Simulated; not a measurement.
Step by step: formation energy of Sb2S3 (Pnma) from the elements

Consider the formation energy of Sb2S3 (Pnma) from the elements. Reaction: 3 S (Fddd) + 2 Sb (R-3m) → Sb2S3 (Pnma). Negative: the products are lower in energy. The value is per atom of the solid.

Sb2S3 (Pnma), 20 atoms in the cell. Conventional cell: a = 11.156 Å, b = 3.846 Å, c = 10.933 Å, α = 90.00°, β = 90.00°, γ = 90.00°.

Setting: static, neutral cells (PAW) whose structures rest at the PBE+D3(BJ) level. The program runs with its PAW set soft_1. Other levels take these structures. The lattices are those relaxed with PBE+D3(BJ), so at other levels the solids can be strained. Larger cells are relaxed from a start prepared with the learned potential CHGNet, on a coarser mesh till forces fall under 0.03 eV/Å, which some starts already meet. A dispersion term (D3(BJ), or D4 for r2SCAN) was computed beside these levels and is taken off wherever the name lacks it. The runs are scalar-relativistic, without spin-orbit coupling.

Total energies of the cells in eV, at zero smearing width. They compare only within one column; the weights balance every element.

| cell | atoms | weight | PBE |
|---|---|---|---|
| Sb2S3 (Pnma) | 20 | +8/3 | -62706.17776 |
| S (Fddd) | 32 | −1 | -28864.73749 |
| Sb (R-3m) | 2 | −32/3 | -12969.12042 |

PBE: 8/3 × (-62706.17776) − (-28864.73749) − 32/3 × (-12969.12042) = -14.452 eV; dividing by 53.3333 atoms gives -0.27 eV/atom.

What follows from the PBE value: A formula unit of Sb2S3 has 5 atoms, so it forms with -0.2710 × 5 = -1.355 eV, or -130.7 kJ/mol at 96.485 kJ/mol per eV.
